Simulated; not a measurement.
The parent structure is Nb in the bcc (W type) structure (space group Im-3m, No. 229; a = 3.248 Å; relaxed with 0.1 eV smearing). Axes: x, y, z lie along the cube axes.

Level of theory: LDA (PAW; 420 eV plane waves; no spin-orbit coupling).

Base values:

```
Property           Result
---------------  --------
Volume per atom  17.14 Å³
Pressure          0.0 GPa
```

Now apply this change: compressive biaxial strain of 0.83 % in the plane normal to [111], as in epitaxy on a mismatched substrate; the out-of-plane cell vector and the atoms relax.

Task: How does this affect the energy relative to the base?

Result: The energy grows by 0.4 meV/atom.

Task: Predict the new volume per atom.

Result: The volume per atom drops by 0.03 Å³ (17.14 Å³ → 17.11 Å³).

Task: Predict the new pressure.

Result: The pressure (mean of the normal stresses, compression positive) goes from zero to 0.4 GPa.

Stability against distortions was not tested. All final runs are without spin polarisation.
